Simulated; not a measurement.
The slab is Si(100) surface of dimers buckled in the p(2x2) pattern, one row of 4 dimers, 5 layers, bottom layer H-capped and fixed; cell 7.7 x 15.3 Å; about 6 Å thick over the host's atoms, 24 atoms held; the lower dihydride is canted and the layers over it are shifted sideways by a few tenths of an Å, alike in all states. Calculation: PBE-D3(BJ) (plane waves to 420 eV, PAW). k mesh 2 x 1 x 1. Some slab states were started with spin and the others were run without it. Slab thickness, cell and mesh are as stated and are not converged limits. No zero-point or entropy terms are included. Each state was relaxed from one prepared geometry.

End state of this step: the adsorbed H takes a H ligand off the fragment of BH3 and the pair desorbs. Atoms near the product:

```
atom     x (Å)  y (Å)  z (Å)
------  ------  -----  -----
Si(1)    9.676  4.450  7.196
Si(3)    4.238  4.466  7.924
Si(5)    8.745  6.428  6.379
Si(28)   9.082  8.326  7.715
B(a0)   10.621  8.846  8.784
H(a1)    7.502  5.908  9.576
H(a2)    6.894  5.481  9.441
H(a3)   10.595  9.850  9.437
```

Problem. What energy does it take to move H2 into the gas, one a cell, with the surface relaxed behind it, and what are its closest contacts before it leaves?

Solution. 0.09 eV. Its closest contacts to the rest of the cell: H(a2)...Si(3) 3.22 Å, H(a1)...Si(28) 3.44 Å, H(a1)...Si(5) 3.47 Å.

Here BH3 is the monomer.
